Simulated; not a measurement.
# What x(Si) = 0.5, 8 atoms, I-42d does to AlAs

Base system: AlAs in the zinc blende structure (space group F-43m, No. 216; a = 5.7284 Å).

The other end (x = 1) is SiAs in the zinc blende structure (space group F-43m, No. 216; a hypothetical phase, not in the database extracts checked): 23.53 Å³/atom, gap zero; this end may not be an ambient phase.

Now apply this change: a fraction x = 0.5 of the Al sites is given to Si, ordered in a cell of 8 atoms (starting symmetry I-42d) and fully relaxed.

Level of theory: PBE/PAW, no spin-orbit coupling. Γ-centred 12×12×12 mesh, Fermi–Dirac width 0.05 eV, for the changed cell.

Volume per atom: 23.41 Å³ (base 23.50 Å³)
Density: 3.63 g/cm³ (base 3.60 g/cm³)
Shortest interatomic distance: 2.465 Å (base 2.480 Å)
Band gap: zero (base 1.50 eV)
Mixing energy: +0.04 eV/atom (to 0.01 eV only: unlike meshes or grids) (against an end that may be hypothetical)
Deviation of the volume from the linear (Vegard-type) interpolation: -0.4 %
Mean first-shell distances: Al–As 2.492 Å (end compound 2.480 Å), Si–As 2.465 Å (end compound 2.482 Å)

Cost of the whole job for the changed cell (relaxation, final SCF and bands): roughly 11 core-minutes.

These are small ordered cells, not random alloys; other orderings at the same x differ. Whether these cells are dynamically stable was not tested. The final runs are not spin-polarised. An odd electron count without spin: SiAs.
